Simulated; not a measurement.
## Sensitivity of a calculation on PtAs2 (Pa-3, 12 atoms in the cell) to its settings

```
PtAs2
1.0
    6.02970     0.00000     0.00000
    0.00000     6.02970     0.00000
    0.00000     0.00000     6.02970
As Pt
8 4
Cartesian
  3.72032   5.32423   0.70547
  0.70547   3.72032   5.32423
  3.72032   3.72032   3.72032
  2.30938   2.30938   2.30938
  5.32423   0.70547   3.72032
  5.32423   2.30938   0.70547
  0.70547   5.32423   2.30938
  2.30938   0.70547   5.32423
  0.00000   3.01485   3.01485
  3.01485   0.00000   3.01485
  0.00000   0.00000   0.00000
  3.01485   3.01485   0.00000
```

Base run A: the program with LDA (PW92), PAW files made with PBE, self-consistent single point.

Its settings: basis.ecutwfc = 420 eV; kpoints.mp_grid.grid = 3 3 3; hamiltonian.xc = lda; hamiltonian.pseudopotentials = {kind: paw} (the program's default PAW files); scf.occupations.method = gaussian; scf.occupations.width = 0.02 eV.

The starting cell has typed, rounded lattice constants, without a prior relaxation at this level. Its lattice was rescaled by a random factor within 2.5 % of one. Spin-orbit coupling is off. In the base run, with a pressure of about -6 GPa the cell is away from its equilibrium volume at this level. The program's pressure includes its estimate of the finite-basis (Pulay) stress.

ΔF is the free energy per atom less that of run A. A dash stands where there is no value to compare (another energy zero or no entropy term, no result, no spin, no clean gap, or a mesh too coarse for one). Total energies depend on the potentials, the functional and any Hubbard or dispersion term, so they are compared only between runs that share all of them.

Runs B sample the zone with one or two k-points, far too few for so small a cell.

Run A gave: pressure (GPa) -6.42; largest force (eV/Å) 0.146; gap on the mesh (eV) 0.511; k-points 4; valence electrons 192.

Runs:
- B: kpoints.mp_grid.grid: 3 3 3 → 1 1 1
- C: hamiltonian.xc: lda → pbe [PBE]
- D: 1 x 1 x 2 supercell, mesh divided and rounded up; kpoints.mp_grid.grid: 3 3 3 → 3 3 2
- E: crystal.symmetry.detect: default → false
- F: kpoints.mp_grid.grid: 3 3 3 → 2 2 2
- G: scf.mixing.algorithm: default (the program chose MSR1) → anderson; scf.mixing.beta: default → 0.3
- H: scf.mixing.algorithm: default (the program chose MSR1) → broyden; scf.mixing.ndim: default → 1
- I: scf.mixing.preconditioner: default (the program chose Resta) → resta; scf.mixing.eps_inf: default → 5

**Question.** What does run C change against A?

**Answer.** The pressure goes from -6.42 to 1.97 GPa, the largest force moves little (0.146 to 0.142 eV/Å) and the gap on the mesh goes from 0.511 to 0.566 eV.

| run | ΔF (meV/atom) | pressure (GPa) | largest force (eV/Å) | gap on the mesh (eV) | k-points | valence electrons |
|---|---|---|---|---|---|---|
| A | 0.00 | -6.42 | 0.146 | 0.511 | 4 | 192 |
| B | -573.0 | -12.40 | 4.364 | 1.044 | 1 | 192 |
| C | – | 1.97 | 0.142 | 0.566 | 4 | 192 |
| D | -5.5 | -6.38 | 0.122 | 0.582 | 8 | 384 |
| E | 0.00 | -6.42 | 0.146 | 0.511 | 14 | 192 |
| F | 29.5 | -6.96 | 0.224 | 0.630 | 4 | 192 |
| G | 0.00 | -6.42 | 0.146 | 0.511 | 4 | 192 |
| H | 0.00 | -6.42 | 0.146 | 0.511 | 4 | 192 |
| I | 0.00 | -6.42 | 0.146 | 0.511 | 4 | 192 |

Keys are those of the program.
